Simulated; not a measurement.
## NaOH, response to strain

Start from NaOH (space group P2_1/m, No. 11; layered, stacked along the Cartesian z axis).

```yaml
crystal:
  lattice:
    - [3.40455, 0.00000, 0.00000]
    - [0.00000, 3.37085, 0.00000]
    - [-1.68728, 0.00000, 5.44201]
  atoms:
    - { symbol: Na, position: [0.66059, 0.25000, 0.81883] }
    - { symbol: Na, position: [0.33941, 0.75000, 0.18117] }
    - { symbol: H, position: [0.96159, 0.25000, 0.42060] }
    - { symbol: H, position: [0.03841, 0.75000, 0.57940] }
    - { symbol: O, position: [0.13150, 0.75000, 0.75840] }
    - { symbol: O, position: [0.86850, 0.25000, 0.24160] }
```

Cartesian axes are those of the cell as printed.

Strains are applied to the cell and any free atomic positions relax; under biaxial strain the out-of-plane vector relaxes too.

Levels (PAW): PBEsol (420 eV, no spin-orbit coupling); HSE06 (420 eV, without spin-orbit coupling).

Band gaps by level, all at the geometries relaxed with PBEsol:

```json
[
 {"case": "base", "PBEsol": "2.99 eV", "HSE06": "4.83 eV"},
 {"case": "biaxial strain −2.12 %, plane normal [001], relaxed out of plane", "PBEsol": "3.04 eV", "HSE06": "4.90 eV"},
 {"case": "biaxial strain +0.88 %, plane normal [001], relaxed out of plane", "PBEsol": "2.97 eV", "HSE06": "4.80 eV"},
 {"case": "uniaxial strain ε_xx = −1.60 %", "PBEsol": "3.05 eV", "HSE06": "4.91 eV"},
 {"case": "uniaxial strain ε_zz = +3.75 %", "PBEsol": "2.84 eV", "HSE06": "4.67 eV"}
]
```

Single points use the geometry relaxed with PBEsol. HSE06 was sampled on its mesh, a few special points and the semilocal edge points, so its gap is an upper bound. No phonon test of stability was made. No dispersion term is included in the PBEsol runs.
